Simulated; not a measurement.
A self-consistent single point of a (001) slab of Mg2Sn (cut from a parent of space group no. 225; 12 atoms in the cell) with the unnamed code.

Method of the run: LDA (PW92), PAW files made with PBE (plane waves; the unnamed code).

```
CELL_PARAMETERS angstrom
      4.82806     0.00000     0.00000
     -4.82806     4.82806     0.00000
      0.00000     0.00000    27.83050
ATOMIC_POSITIONS crystal
  Mg 0.50000 0.00000 0.40891
  Mg 0.50000 0.50000 0.40891
  Mg 0.50000 0.50000 0.28745
  Mg 0.50000 0.00000 0.28745
  Mg 0.50000 0.00000 0.65182
  Mg 0.50000 0.50000 0.65182
  Mg 0.50000 0.50000 0.53036
  Mg 0.50000 0.00000 0.53036
  Sn 0.00000 0.00000 0.46964
  Sn 0.00000 0.50000 0.34818
  Sn 0.00000 0.00000 0.71255
  Sn 0.00000 0.50000 0.59109
```

Reference input (self-consistent single point, DFT, LDA (PW92), plane waves, PAW files made with PBE): kpoints.mp_grid.grid = 5 5 1; hamiltonian.xc = lda; hamiltonian.pseudopotentials = {kind: paw} (the program's default PAW files); scf.occupations.method = fermi_dirac; scf.occupations.width = 0.1 eV. This run's input differs from it in these lines:

Unnamed-code input:
```diff
@@ -20,3 +20,3 @@
 kpoints:
-  mp_grid: { grid: [5, 5, 1] }
+  mp_grid: { grid: [13, 13, 1] }
 hamiltonian:
```

Log, with long lists cut:

```
SCF iter   1: F=—  HF=-38732.547293 eV  |F-HF|=—  |Δ(HF+E_count)|=         —  Δρ=1.97e-2  dr2=4.20e1  ethr=3.10e-3  ⟨swp⟩=14.9  Hψ=12177  notcnv=0  defer=7
all-band conjugate gradients solve this SCF's bands
preconditioner: auto → LDOS
SCF iter   2: F=—  HF=-38730.565577 eV  |F-HF|=—  |Δ(HF+E_count)|=    1.98e0  Δρ=6.74e-3  dr2=1.07e0  ethr=3.10e-3  ⟨swp⟩=4.9  Hψ=5272  notcnv=0  defer=40
   [... lines left out ...]
SCF iter   7: F=—  HF=-38730.380451 eV  |F-HF|=—  |Δ(HF+E_count)|=   2.46e-5  Δρ=2.93e-5  dr2=1.98e-5  ethr=2.80e-7  ⟨swp⟩=2.0  Hψ=2622  notcnv=0  defer=33
SCF iter   8: F=—  HF=-38730.380559 eV  |F-HF|=—  |Δ(HF+E_count)|=   1.08e-4  Δρ=8.68e-6  dr2=2.16e-6  ethr=1.46e-8  ⟨swp⟩=2.0  Hψ=3346  notcnv=0  defer=33
SCF iter   9: F=—  HF=-38730.380559 eV  |F-HF|=—  |Δ(HF+E_count)|=   7.27e-8  Δρ=3.34e-6  dr2=2.85e-7  ethr=1.59e-9  ⟨swp⟩=2.0  Hψ=3296  notcnv=0  defer=33
SCF iter  10: F=-38730.380559 eV  HF=-38730.380559 eV  |F-HF|=1.37e-9  |Δ(HF+E_count)|=   7.81e-9  Δρ=9.69e-7  dr2=1.17e-8  ethr=7.35e-11  ⟨swp⟩=17.4  Hψ=10766  notcnv=0
SCF 1 converged in 10 iterations: F = -38730.380559 eV  dr2 = 1.17e-8
Free energy (F): -38730.380559 eV
Internal energy: -38730.193328 eV  (E = F + TS)
E sigma→0 (E₀):  -38730.286943 eV
Entropy (-TS):   -0.187232 eV (-15.603 meV/atom)
Fermi energy:    0.851721 eV
--- Forces (eV/Å), atoms counted from 1 ---
  atom   1  Mg    -0.00000000     0.00000000     0.08283238
  atom   2  Mg    -0.00000000     0.00000000     0.08283238
  atom   3  Mg     0.00000000    -0.00000000     0.09951487
  atom   4  Mg     0.00000000     0.00000000     0.09951487
  atom   5  Mg    -0.00000000    -0.00000000     0.11120383
  atom   6  Mg     0.00000000     0.00000000     0.11120383
  atom   7  Mg     0.00000000     0.00000000     0.04633832
  atom   8  Mg    -0.00000000     0.00000000     0.04633832
   [... lines left out ...]
  atom  12  Sn     0.00000000     0.00000000    -0.30320380
--- Stress (GPa, compression-positive) ---
       -1.648881       0.000000      -0.000000
        0.000000      -1.648881       0.000000
       -0.000000       0.000000      -0.492345
  P = ⅓ Tr σ = -1.2634 GPa (-12.634 kbar)
  The stress holds the Pulay correction. Without it, at fixed plane waves, as pw.x and ABINIT print it: P = -1.2668 GPa
```

The run converged in 10 iterations. Against the reference run the free energy falls by 4.6 meV/atom and the largest force goes from 0.335 to 0.303 eV/Å.

The starting cell comes from a database of computed structures (which also holds hypothetical and non-ambient phases and stackings), without a prior relaxation at this level. The slab is cut from that crystal, and its faces are unrelaxed. Its lattice was rescaled in the plane by a random factor within 2.5 % of one. The two faces of this cut differ, and no dipole correction was used.

Cost on one core of a shared machine: roughly 80 s.
